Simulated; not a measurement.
Evanescent states of MoSe₂ (P6_3/mmc, 6 atoms a cell, 19.7 Å³ an atom, 3 GPa at this level) along the normal of (100)

All values below come from r2SCAN (plane waves, PAW).

The gap is the functional's own. No spin-orbit coupling. Mid-gap values are those at the computed energy nearest the middle.

Energies count from the valence-band top; κ is the least over a 10×4 mesh across the current.

```json
[
 {"E (eV)": "0.03", "κ (1/Å)": "0.076", "where": "Γ"},
 {"E (eV)": "0.09", "κ (1/Å)": "0.132", "where": "Γ"},
 {"E (eV)": "0.15", "κ (1/Å)": "0.171", "where": "Γ"},
 {"E (eV)": "0.21", "κ (1/Å)": "0.204", "where": "Γ"},
 {"E (eV)": "0.27", "κ (1/Å)": "0.212", "where": "off Γ"},
 {"E (eV)": "0.33", "κ (1/Å)": "0.215", "where": "off Γ"},
 {"E (eV)": "0.39", "κ (1/Å)": "0.216", "where": "off Γ"},
 {"E (eV)": "0.45", "κ (1/Å)": "0.208", "where": "off Γ"},
 {"E (eV)": "0.51", "κ (1/Å)": "0.195", "where": "off Γ"},
 {"E (eV)": "0.57", "κ (1/Å)": "0.180", "where": "off Γ"},
 {"E (eV)": "0.63", "κ (1/Å)": "0.162", "where": "off Γ"},
 {"E (eV)": "0.69", "κ (1/Å)": "0.141", "where": "off Γ"},
 {"E (eV)": "0.75", "κ (1/Å)": "0.115", "where": "off Γ"},
 {"E (eV)": "0.81", "κ (1/Å)": "0.076", "where": "off Γ"}
]
```

Question: How thick must the barrier be to attenuate the transmission by 10^4 when the electrodes' Fermi level lies at 0.69 eV, and what attenuation does that film give at 0.51 eV?

Answer: d = 4 ln 10 / (2 × 0.141) = 32.7 Å. At 0.51 eV it gives 4 × 0.195/0.141 = 5.5 decades.
